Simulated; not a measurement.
Results of HSE06 (plane waves, PAW) for antifluorite Li₂Te.

The input as run:

Input:
```yaml
crystal:
  lattice:
    - [0.0, 3.1850951444, 3.1850951444]
    - [3.1850951444, 0.0, 3.1850951444]
    - [3.1850951444, 3.1850951444, 0.0]
  atoms:
    - { symbol: Li, position: [0.25, 0.25, 0.25] }
    - { symbol: Li, position: [0.75, 0.75, 0.75] }
    - { symbol: Te, position: [0.0, 0.0, 0.0] }
basis:
  ecutwfc: 460
  ecutrho_ratio: 4
  xc_grid: 2
kpoints:
  mp_grid: { grid: [8, 8, 8] }
hamiltonian:
  xc: hse06
  dispersion: none
  pseudopotentials: { kind: paw }
scf:
  occupations: { method: fermi_dirac, width: 0.01 }
  convergence: { dr2_threshold: 0.0000000003 }
output:
  forces: true
  stress: true
  eigenvalues: true
```

How many irreducible k-points, plane waves at Γ does the program set up, and what pressure does the run end with?

29 irreducible k-points, 1459 plane waves at Γ; P = 1.55 GPa, so the cell is compressed and would expand at this level.

Excerpt of the program's output:

```
WARN output.stress: scf.exx.energy_threshold = 1e-6 eV is looser than the 3e-8 eV advised for a stress under a hybrid functional (1e-8 eV for each atom of the …
Crystal: 3 atoms, lattice volume = 64.625 Å³
Basis set: ecut = 460 eV, 1459 PW (Γ), exchange–correlation on 64×64×64 points (8 copies of the dense FFT grid, shifted against one another)
Bands: 15, of which v1, the nominal top of the filled ones, is band 11 counted from 1 (10 counted from 0)
Symmetry: 48 space group operations
Space group: Fm-3m (ITA 225), of the structure as read, at distance tolerance 4.0e-5 Å
k-points: 29 of 512
SCF iter   1: F=—  HF=-7392.444486 eV  |F-HF|=—  |Δ(HF+E_count)|=         —  Δρ=9.00e-4  dr2=1.09e-3
SCF iter   2: F=-7392.444606 eV  HF=-7392.444562 eV  |F-HF|=4.34e-5  |Δ(HF+E_count)|=   7.63e-5  Δρ=2.96e-4  dr2=5.35e-5
Crystal: 3 atoms, lattice volume = 64.625 Å³
Initial density: handed on by an earlier stage of this run
  ...
Crystal: 3 atoms, lattice volume = 64.625 Å³
SCF iter   5: F=—  HF=-7397.307525 eV  |F-HF|=—  |Δ(HF+E_count)|=   3.58e-8  Δρ=1.35e-6  dr2=3.74e-9
SCF iter   6: F=-7397.307525 eV  HF=-7397.307525 eV  |F-HF|=3.82e-11  |Δ(HF+E_count)|=   1.28e-9  Δρ=3.07e-7  dr2=2.66e-10
SCF 3 converged in 6 iterations: F = -7397.307525 eV  dr2 = 2.66e-10
Free energy (F): -7397.307525 eV
Internal energy: -7397.307525 eV  (E = F + TS)
E sigma→0 (E₀):  -7397.307525 eV
Fermi energy:    5.376069 eV
--- Forces (eV/Å), atoms counted from 1 ---
  atom   1  Li    -0.00000000     0.00000000     0.00000000
  atom   2  Li     0.00000000    -0.00000000    -0.00000000
  atom   3  Te    -0.00000000    -0.00000000     0.00000000
--- Stress (GPa, compression-positive) ---
        1.552572       0.000000      -0.000000
        0.000000       1.552572       0.000000
        0.000000       0.000000       1.552572
  P = ⅓ Tr σ = 1.5526 GPa (15.526 kbar)
```

The cell is one volume of an energy–volume scan, off the minimum.

The PAW data were made under PBE.

It cost very roughly 4 core-minutes of CPU time.
